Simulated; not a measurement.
**How far PBE and PBEsol part for TiO2, uniaxial strain ε_zz = +5.33 %**

The parent structure is TiO2 in the anatase structure (space group I4_1/amd, No. 141; a = 3.799 Å, c = 9.701 Å). Axes: x, y, z lie along a, b, c of the conventional cell.

(Cell as relaxed with PBE.)

Levels (PAW): PBE (420 eV, without spin-orbit coupling); PBEsol (420 eV, no spin-orbit coupling).

Each level relaxes its own structure.

```csv
base,PBE,PBEsol
volume per atom,11.67 Å³,11.31 Å³
lattice parameter a,3.799 Å,3.770 Å
band gap,2.13 eV,2.11 eV
```

Now apply this change: the cell is stretched by 5.33 % along z with no lateral relaxation, atoms relaxed at fixed cell.

| quantity | PBE | PBEsol |
|---|---|---|
| smallest direct gap | 2.41 eV | 2.44 eV |
| energy relative to the base (free energy F) | +19 meV/atom | +19 meV/atom |
| pressure (mean of the normal stresses, compression positive) | -7.81 GPa | -8.21 GPa |

PBE's smallest direct gap lies 0.03 eV below PBEsol's; PBE's pressure lies 0.40 GPa above PBEsol's; the two agree on the energy relative to the base. Neither level is exact; PBEsol is the comparison here, not a measurement.

No phonon test of stability was made. The final runs are not spin-polarised.
